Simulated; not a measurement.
A thermal frame of WSi2 (C11b type), cell Si36W18, begun in the crystal structure, held near 4 GPa [in the run: it stayed crystalline; under uneven stress (diagonal components 0.7 GPa apart)]. Calculation: PBE (plane waves, PAW).

| Property | Result |
|---|---|
| plane-wave cutoff | 420 eV |
| k-points | 2x2x2 mesh shifted by half a step |
| spin | not polarised; no spin-orbit coupling |

A check of the k-sampling: on the last frame of the same run a denser mesh moved the PBE forces by 0.053 eV/Å rms, the static pressure by 0.09 GPa and the free energy by 2 meV/atom.

```xyz
54
Lattice="9.6661 0.0000 0.0000 0.0000 9.6421 0.0000 0.0000 0.0000 7.8337" Properties=species:S:1:pos:R:3:forces:R:3 pbc="T T T"
Si    1.5816    1.7290    1.2256   0.239  -0.368  -0.069
Si   -0.0080    0.1525    2.5497   0.028  -0.494   0.474
Si   -0.1010    0.1404    5.1844   0.670  -0.341  -0.013
Si    1.7015    1.6286    6.4687  -0.786   0.816   0.228
W    -0.0379    0.1458   -0.0093   1.035  -0.743  -0.725
W     1.5730    1.6239    3.8962   0.523   1.089  -0.411
Si    1.6232    4.8751    1.2173   0.085   0.592   0.311
Si    0.1096    3.3055    2.5664  -0.847   0.101   0.440
Si    0.0605    3.2454    5.2068  -0.328   0.526  -0.339
Si    1.6121    4.9944    6.5205   0.253  -0.857  -0.263
W    -0.0016    3.3128   -0.0728   0.305   0.246   0.575
W     1.6279    4.8978    3.9164  -0.259  -0.186  -0.907
Si    1.6385    8.1622    1.2622  -0.405  -0.140  -0.375
Si   -0.0039    6.5075    2.5638   0.056  -0.024  -0.053
Si   -0.0176    6.4916    5.1967   0.321   0.384  -0.670
Si    1.7061    8.1628    6.4605  -1.142  -0.468   0.747
W    -0.0044    6.5031   -0.1374   0.321   0.647   2.129
W     1.6099    8.0451    3.9214  -0.533   1.658  -0.858
Si    4.7932    1.6960    1.2849   0.529  -0.199  -0.674
Si    3.1623    0.1396    2.6427   0.584  -0.609  -0.622
Si    3.1910    0.0769    5.1891   0.809   0.066  -0.701
Si    4.9046    1.7343    6.5014  -0.595  -0.402  -0.127
W     3.2450    0.0896   -0.1110   0.059   0.105   1.219
W     4.8074    1.7879    3.8529   0.700  -1.776   0.191
Si    4.7999    4.9843    1.2586   0.207  -0.481  -0.074
Si    3.2683    3.2549    2.5417  -0.708   0.746   0.260
Si    3.2833    3.3676    5.0970  -0.909  -0.642   1.275
Si    4.8461    4.9923    6.5274  -0.127  -0.390  -0.060
W     3.1938    3.2626   -0.0300   0.726   0.879  -0.440
W     4.8097    4.9080    3.9105   0.345   1.072  -1.106
Si    4.8157    8.1769    1.2167   0.435  -0.164   0.364
Si    3.1768    6.5795    2.6209   0.249  -0.640  -0.535
Si    3.1810    6.5291    5.1699   0.775  -0.092   0.280
Si    4.9375    8.1394    6.4061  -0.515  -0.053   0.604
W     3.2775    6.5581    0.0251  -0.928  -0.374  -1.251
W     4.8000    8.1304    3.8047   1.108   0.561   0.984
Si    8.0719    1.7496    1.2431  -0.050  -0.058   0.188
Si    6.5663    0.0950    2.5120  -1.094   0.098   0.836
Si    6.5221    0.1077    5.1094  -0.653   0.125   0.053
Si    8.0041    1.7960    6.5241   0.408  -0.584  -0.662
W     6.4780    0.0834   -0.0321  -0.698   0.561  -0.650
W     8.0571    1.7532    3.8781  -0.286  -0.212  -0.308
Si    8.0504    4.8178    1.3074   0.369   0.898  -0.958
Si    6.4016    3.3369    2.5170   0.220  -0.309   0.768
Si    6.3256    3.3942    5.1432   1.309  -0.694   0.306
Si    8.0619    4.9574    6.4130  -0.061  -0.590   1.183
W     6.4693    3.2993   -0.0564  -0.984   0.876   0.325
W     8.0537    4.9100    3.9029   0.288  -0.148  -1.240
Si    8.0616    8.1609    1.2346   0.223  -0.684   0.133
Si    6.4345    6.4688    2.5920   0.191   0.638  -0.428
Si    6.5141    6.5067    5.1003  -0.629   0.488   0.533
Si    8.0829    8.1630    6.5268  -0.029  -0.266  -0.517
W     6.4909    6.5222   -0.0715  -0.409  -0.016   0.425
W     8.0934    8.1491    3.8418  -0.398  -0.165   0.205
```

Task: At which temperature was this frame sampled?
A) 1380 K
B) 280 K
C) 810 K
D) 480 K

Result: B, 280 K. The rms force component is 0.63 eV/Å.
